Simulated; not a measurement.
What x(Ga) = 0.25, 8 atoms, Amm2 does to AlN

Base system: AlN in the zinc blende structure (space group F-43m, No. 216; a = 4.403 Å).

The other end (x = 1) is GaN in the zinc blende structure (space group F-43m, No. 216): 11.76 Å³/atom, gap 1.54 eV; this end may not be an ambient phase.

The change: a fraction x = 0.25 of the Al sites is given to Ga, ordered in a cell of 8 atoms (starting symmetry Amm2) and fully relaxed.

The values are results of plane-wave PAW DFT at the PBE level (unnamed code 420 eV), no spin-orbit coupling, not measurements. k-mesh 11×7×7 (Γ-centred); smearing 0.05 eV (Fermi–Dirac), for the changed cell.

The volume per atom grows by 0.264 Å³ to 10.94 Å³ and the density increases by 0.73 g/cm³, from 3.19 g/cm³ to 3.92 g/cm³. The shortest interatomic distance shrinks by 0.011 Å (1.907 Å → 1.896 Å) and the band gap drops by 0.17 eV, from 3.31 eV to 3.14 eV. The gap character (in this cell's own zone, which can be folded) is direct at Γ and the electron mass changes from 0.53 mₑ along k, 0.33 mₑ across (at X) to 0.26 mₑ along a, 0.24 mₑ along b, 0.36 mₑ along c (at Γ). The valence-band top at Γ (three highest levels, from the VBM) becomes 0.00, -0.08, -0.12 eV (base: 0.00, 0.00, 0.00 eV) and the mixing energy is +3 meV/atom. The deviation of the volume from the linear (Vegard-type) interpolation comes out as -0.1 % and the bowing parameter b of this ordering, from Eg = [1−x] Eg[0] + x Eg[1] − b x [1−x], comes out as -1.5 eV. The mean first-shell distances is Al–N 1.910 Å (end compound 1.907 Å), Ga–N 1.960 Å (end compound 1.970 Å).

Final structure:

```yaml
crystal:
  lattice:
    - [3.14027, 0.00000, 0.00000]
    - [0.00000, 3.14003, 4.43607]
    - [0.00000, -3.14003, 4.43607]
  atoms:
    - { symbol: N, position: [0.50000, 0.12768, 0.61633] }
    - { symbol: N, position: [0.00000, 0.13080, 0.13080] }
    - { symbol: N, position: [0.00000, 0.62512, 0.62512] }
    - { symbol: N, position: [0.50000, 0.61633, 0.12768] }
    - { symbol: Al, position: [0.00000, 0.50052, 0.99956] }
    - { symbol: Al, position: [0.50000, 0.50012, 0.50012] }
    - { symbol: Ga, position: [0.50000, 0.99988, 0.99988] }
    - { symbol: Al, position: [0.00000, 0.99956, 0.50052] }
```

These are small ordered cells, not random alloys; other orderings at the same x differ. Masses are band curvatures over ±0.01 Å⁻¹ around the edge. Along k means along the line from Γ to the band edge. No phonon test of stability was made. This is not the structure that AlN has at room temperature and ambient pressure. This is not the structure that GaN has at room temperature and ambient pressure. k-point labels follow each cell's own Brillouin zone.
